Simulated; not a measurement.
Faces of germanium at Δμ(H) = −1.0 eV and Δμ(Cl) = −1.8 eV: the lowest computed structure of each face and its surface energy. Each slab's bottom is built like the top and closed by H; its share is half the symmetric H-closed slab's excess energy. Atoms count from the bulk crystal, ½ H2 and ½ Cl2 at 0 K; no zero-point or thermal terms; pairings within the small cells named, not the largest reconstructions. Small differences also carry the error of unlike k-meshes.

Level of theory: PBE (plane waves to 420 eV, PAW).

```csv
face,area of the 1x1 cell (Å²),structures tried,lowest structure,γ (J/m²)
(100),16.6,10,"2 pairs of surface atoms bonded, Cl on every dangling bond",[?]
(110),23.5,7,"Cl on 1 of 2 dangling bonds, none on a one-bond Ge at depth 0.0 Å",[?]
(111),14.4,5,Cl on every dangling bond,[?]
(115),43.1,11,"2 pairs of surface atoms bonded, Cl on every dangling bond",0.85
```

**Question.** Complete the blanks.

**Answer.** 
- (100), γ (J/m²): 0.75
- (110), γ (J/m²): 1.00
- (111), γ (J/m²): 0.74
